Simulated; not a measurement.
Start of a relaxation of (Si)8/(Ge)7 zinc blende (111) superlattice on Ge:

```xyz
30
Lattice="4.0750 0.0000 0.0000 -2.0375 3.5290 0.0000 0.0000 0.0000 47.5850" Properties=species:S:1:pos:R:3 pbc="T T T"
Si     0.0000     0.0000     0.0000
Si     0.0000     0.0000     2.2797
Si     0.0000     2.3527     3.0396
Si     0.0000     2.3527     5.3192
Si     2.0375     1.1763     6.0791
Si     2.0375     1.1763     8.3588
Si     0.0000     0.0000     9.1187
Si     0.0000     0.0000    11.3984
Si     0.0000     2.3527    12.1583
Si     0.0000     2.3527    14.4379
Si     2.0375     1.1763    15.1978
Si     2.0375     1.1763    17.4775
Si     0.0000     0.0000    18.2374
Si     0.0000     0.0000    20.5171
Si     0.0000     2.3527    21.2769
Si     0.0000     2.3527    23.5566
Ge     2.0375     1.1763    24.3521
Ge     2.0375     1.1763    26.8451
Ge     0.0000     0.0000    27.6761
Ge     0.0000     0.0000    30.1692
Ge     0.0000     2.3527    31.0002
Ge     0.0000     2.3527    33.4933
Ge     2.0375     1.1763    34.3243
Ge     2.0375     1.1763    36.8173
Ge     0.0000     0.0000    37.6484
Ge     0.0000     0.0000    40.1414
Ge     0.0000     2.3527    40.9724
Ge     0.0000     2.3527    43.4655
Ge     2.0375     1.1763    44.2965
Ge     2.0375     1.1763    46.7896
```

All values below come from PBE (plane waves to 420 eV, PAW). Spin–orbit coupling is left out. Its k-point mesh 9×9×1, Fermi–Dirac width 0.01 eV.

Held fixed: cell quantities a, b, angles; free forces relaxed under 0.02 eV/Å.

### Question
What does it relax into, and how much energy is released?

### Answer
The energy falls by 0.312 eV, and the end has space group P-3m1, which the start had and the run cannot lower.

```xyz
30
Lattice="4.0750 0.0000 0.0000 -2.0375 3.5290 0.0000 0.0000 0.0000 48.0223" Properties=species:S:1:pos:R:3 pbc="T T T"
Si     0.0000     0.0000    -0.1344
Si     0.0000     0.0000     2.2351
Si     0.0000     2.3527     2.9585
Si     0.0000     2.3527     5.3324
Si     2.0375     1.1763     6.0560
Si     2.0375     1.1763     8.4288
Si     0.0000     0.0000     9.1521
Si     0.0000     0.0000    11.5249
Si     0.0000     2.3527    12.2482
Si     0.0000     2.3527    14.6210
Si     2.0375     1.1763    15.3443
Si     2.0375     1.1763    17.7170
Si     0.0000     0.0000    18.4406
Si     0.0000     0.0000    20.8146
Si     0.0000     2.3527    21.5380
Si     0.0000     2.3527    23.9074
Ge     2.0375     1.1763    24.6766
Ge     2.0375     1.1763    27.1739
Ge     0.0000     0.0000    28.0021
Ge     0.0000     0.0000    30.4955
Ge     0.0000     2.3527    31.3258
Ge     0.0000     2.3527    33.8198
Ge     2.0375     1.1763    34.6507
Ge     2.0375     1.1763    37.1447
Ge     0.0000     0.0000    37.9756
Ge     0.0000     0.0000    40.4696
Ge     0.0000     2.3527    41.2999
Ge     0.0000     2.3527    43.7932
Ge     2.0375     1.1763    44.6214
Ge     2.0375     1.1763    47.1187
```
